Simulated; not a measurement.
**TlBr: alloy series**

Base system: TlBr in the CsCl type structure (space group Pm-3m, No. 221; a = 4.053 Å).

The other end (x = 1) is SbBr in the CsCl type structure (space group Pm-3m, No. 221; a hypothetical phase, not in the database extracts checked): 27.03 Å³/atom, gap zero; this end may not be an ambient phase.

Sb replaces a fraction x of Tl; each row is one arrangement (x, atoms in the cell, starting space group or random), fully relaxed.

Calculations: PBE (PAW; 420 eV plane waves; no SOC), earlier PAW set.

For the base:

The volume per atom is 33.29 Å³.

Q: The aim is a volume per atom between 37.86 Å³ and 41.74 Å³. Which of these changes reaches it?
(A) x(Sb) = 0.5, 8 atoms, Pmma
(B) x(Sb) = 0.75, 8 atoms, I4/mmm
(C) x(Sb) = 0.667, 6 atoms, P-3m1
(D) x(Sb) = 0.5, 8 atoms, R-3m
(E) x(Sb) = 0.75, 8 atoms, P4/mmm

A: A, x(Sb) = 0.5, 8 atoms, Pmma. It gives 40.20 Å³; x(Sb) = 0.667, 6 atoms, P-3m1 gives 34.31 Å³; x(Sb) = 0.75, 8 atoms, I4/mmm gives 35.24 Å³; x(Sb) = 0.75, 8 atoms, P4/mmm gives 31.03 Å³; x(Sb) = 0.5, 8 atoms, R-3m gives 35.04 Å³. Changes not listed may reach it too

These are small ordered cells, not random alloys; other orderings at the same x differ. With Sb and Tl present, leaving out spin-orbit coupling can change the band edges. Whether these cells are dynamically stable was not tested. The final runs are not spin-polarised. Under x(Sb) = 0.5, 8 atoms, Pmma the cell changed shape so far that it is another structure. The zero or small gap of TlSbBr2 can change with the level of theory.
